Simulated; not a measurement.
We look at the strain energy of SiO2, cell A over cell B. The value is E(A) − E(B), in meV per atom.

A: SiO2 (rutile, P4₂/mnm), 6 atoms in the cell, strained: lattice held at the given values, k-point mesh 7×7×10 on the run's own vectors.
```
O2Si
1.0
    4.60802     0.00000     0.00000
    0.00000     4.60802     0.00000
    0.00000     0.00000     2.94034
Si O
2 4
Cartesian
  0.00000   0.00000   0.00000
  2.30401   2.30401   1.47017
  1.46939   1.46939   0.00000
  0.83462   3.77340   1.47017
  3.77340   0.83462   1.47017
  3.13863   3.13863   0.00000
```

B: SiO2 (rutile, P4₂/mnm), 6 atoms in the cell, k-point mesh 12×8×8 on the run's own vectors.
```yaml
crystal:
  lattice:
    - [0.00000, 0.00000, 2.68994]
    - [4.23566, 0.00000, 0.00000]
    - [0.00000, 4.23566, 0.00000]
  atoms:
    - { symbol: Si, position: [0.00000, 0.00000, 0.00000] }
    - { symbol: Si, position: [0.50000, 0.50000, 0.50000] }
    - { symbol: O, position: [0.00000, 0.30698, 0.30698] }
    - { symbol: O, position: [0.50000, 0.19302, 0.80698] }
    - { symbol: O, position: [0.50000, 0.80698, 0.19302] }
    - { symbol: O, position: [0.00000, 0.69302, 0.69302] }
```

Computed with an electronic-structure code (plane waves, PAW), its PAW set soft_1, cutoff 420 eV, 500 eV for r2SCAN. The structures are at rest with PBE, within the held lattices; other levels are single points on them. HSE06 runs on coarser k-point meshes, mended by the PBE difference between the two meshes. Neutral cells; Fermi-Dirac smearing of at most 0.05 eV in the solids, energies taken to zero width. The lattices are those relaxed with PBE or held as stated, so at other levels the solids can be strained, which adds to the spread. A dispersion term (D3(BJ), or D4 for r2SCAN) was computed beside these levels and is taken off wherever the name lacks it. Nuclei at rest; no vibrational terms. Cells are local rest points, mostly with their start's symmetry. No phonons were computed, so the higher form may be unstable once its symmetry is let go.

Problem. What value does HSE06 give?

Solution. 524 meV/atom for A less B, so SiO2 (rutile, P4₂/mnm) (B) lies lower.

Problem. What do the other levels give, and how wide is the spread?

Solution. 
```tsv
Level	value (meV/atom)	less HSE06
PBE	377	-147
r2SCAN	505	-19
```

The levels span 147 meV/atom, from PBE (377) to HSE06 (524).

The program is a first-principles code.
